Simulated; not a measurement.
Structures of equal composition on the (111)B surface of zinc-blende GaAs (As plane on top): 2x2 O adatom at H3; 2x2 O adatom at T4. The slabs share one bottom face, and each structure is named by its start. These are constructed structures in small cells; real faces may alloy, dewet or reconstruct in larger ones, and not all known structures of the face are among them. Slabs of about 14 Å with all that they carry, Fermi-Dirac smearing of 0.025 eV. Bottom of the slabs: H caps. Relaxed from the named starts with such symmetry as they have, on meshes of like density; energies extrapolated to zero smearing; no spin-orbit coupling, no U. Spin-polarised runs, if any, are marked in brackets, and their order is one that fits the cell; the others ran without spin. Where a second, spin-polarised start was run, the lower counts.

Host crystal: zinc-blende GaAs, with a band gap (PBE, scalar-relativistic without spin-orbit coupling).

Method: PBE (plane waves to 420 eV, PAW).

Q: Order them by energy per 1x1 cell (lowest first) at the level PBE.

A: 2x2 O adatom at T4 (0.000 eV (2 As–O bonds formed) [spin, 0.3 μB a cell], no gap over 0.04 eV on the mesh), 2x2 O adatom at H3 (0.125 eV (1 As–Ga bonds broke) [spin start, no net moment], no gap over 0.04 eV on the mesh)
